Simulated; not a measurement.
A structure of (PbSe)9/(KCl)9 rock salt (001) superlattice on PbSe off equilibrium:

```xyz
36
Lattice="4.3973 0.0000 0.0000 0.0000 4.3973 0.0000 0.0000 0.0000 57.2326" Properties=species:S:1:pos:R:3 pbc="T T T"
Pb     0.0000     0.0000     0.0000
Se     2.1987     2.1987     0.0000
Pb     2.1987     2.1987     3.1073
Se     0.0000     0.0000     3.1073
Pb     0.0000     0.0000     6.2146
Se     2.1987     2.1987     6.2146
Pb     2.1987     2.1987     9.3219
Se     0.0000     0.0000     9.3219
Pb     0.0000     0.0000    12.4291
Se     2.1987     2.1987    12.4291
Pb     2.1987     2.1987    15.5364
Se     0.0000     0.0000    15.5364
Pb     0.0000     0.0000    18.6437
Se     2.1987     2.1987    18.6437
Pb     2.1987     2.1987    21.7510
Se     0.0000     0.0000    21.7510
Pb     0.0000     0.0000    24.8583
Se     2.1987     2.1987    24.8583
K      2.1987     2.1987    28.0379
Cl     0.0000     0.0000    28.0379
K      0.0000     0.0000    31.2898
Cl     2.1987     2.1987    31.2898
K      2.1987     2.1987    34.5417
Cl     0.0000     0.0000    34.5417
K      0.0000     0.0000    37.7936
Cl     2.1987     2.1987    37.7936
K      2.1987     2.1987    41.0454
Cl     0.0000     0.0000    41.0454
K      0.0000     0.0000    44.2973
Cl     2.1987     2.1987    44.2973
K      2.1987     2.1987    47.5492
Cl     0.0000     0.0000    47.5492
K      0.0000     0.0000    50.8011
Cl     2.1987     2.1987    50.8011
K      2.1987     2.1987    54.0530
Cl     0.0000     0.0000    54.0530
```

Level of theory: PBE (plane waves to 420 eV, PAW). Scalar-relativistic, without spin–orbit coupling. Its k-point mesh 7×7×1, Fermi–Dirac width 0.01 eV.

What forces act on the atoms (eV/Å, in the order given), and what is the pressure?


```
atom     Fx     Fy      Fz
----  -----  -----  ------
Pb1   0.000  0.000   0.265
Se2   0.000  0.000   0.223
Pb3   0.000  0.000  -0.147
Se4   0.000  0.000  -0.178
Pb5   0.000  0.000   0.039
Se6   0.000  0.000   0.037
Pb7   0.000  0.000  -0.009
Se8   0.000  0.000  -0.009
Pb9   0.000  0.000   0.000
Se10  0.000  0.000   0.000
Pb11  0.000  0.000   0.009
Se12  0.000  0.000   0.009
Pb13  0.000  0.000  -0.039
Se14  0.000  0.000  -0.037
Pb15  0.000  0.000   0.147
Se16  0.000  0.000   0.178
Pb17  0.000  0.000  -0.265
Se18  0.000  0.000  -0.223
K19   0.000  0.000   0.181
Cl20  0.000  0.000   0.064
K21   0.000  0.000   0.011
Cl22  0.000  0.000   0.012
K23   0.000  0.000   0.000
Cl24  0.000  0.000  -0.001
K25   0.000  0.000   0.000
Cl26  0.000  0.000   0.000
K27   0.000  0.000   0.000
Cl28  0.000  0.000   0.000
K29   0.000  0.000   0.000
Cl30  0.000  0.000   0.000
K31   0.000  0.000   0.000
Cl32  0.000  0.000   0.001
K33   0.000  0.000  -0.011
Cl34  0.000  0.000  -0.012
K35   0.000  0.000  -0.181
Cl36  0.000  0.000  -0.064
```

Pressure: 0.34 GPa.
